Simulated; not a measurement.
A computed series for Ag: response to strain

Take Ag in the hcp (Mg type) structure (space group P6_3/mmc, No. 194; a = 2.8601 Å, c = 4.7119 Å; relaxed with 0.1 eV smearing) as the base. Axes: x lies along a and z along c of the hexagonal cell.

Strains are applied to the cell and any free atomic positions relax; under biaxial strain the out-of-plane vector relaxes too.

Computed with plane-wave PAW DFT at the PBEsol level (unnamed code 420 eV), no spin-orbit coupling, earlier PAW set.

Notes on the quantities. pressure: mean of the normal stresses, compression positive.

```tsv
change	pressure	shortest interatomic distance	space group
base	0.0 GPa	286.0 pm	P6_3/mmc (No. 194)
biaxial strain −4.51 %, plane normal [001], relaxed out of plane	9.2 GPa	273.1 pm	P6_3/mmc (No. 194)
biaxial strain −4.38 %, plane normal [001], relaxed out of plane	…	273.5 pm	P6_3/mmc (No. 194)
biaxial strain −3.85 %, plane normal [001], relaxed out of plane	7.4 GPa	275.0 pm	P6_3/mmc (No. 194)
biaxial strain −1.95 %, plane normal [001], relaxed out of plane	3.1 GPa	280.4 pm	P6_3/mmc (No. 194)
isotropic strain −5.71 %	34.2 GPa	269.7 pm	P6_3/mmc (No. 194)
isotropic strain −5.69 %	34.0 GPa	269.7 pm	P6_3/mmc (No. 194)
isotropic strain −5.34 %	30.9 GPa	270.7 pm	P6_3/mmc (No. 194)
isotropic strain −0.53 %	2.0 GPa	284.5 pm	P6_3/mmc (No. 194)
uniaxial strain ε_xx = −1.07 %	1.3 GPa	283.0 pm	Cmcm (No. 63)
```

Question: Fill in the withheld entry from the trend.

Answer: 
- biaxial strain −4.38 %, plane normal [001], relaxed out of plane, pressure: 8.8 GPa

Stability against distortions was not tested. This is not the structure that Ag has at room temperature and ambient pressure.
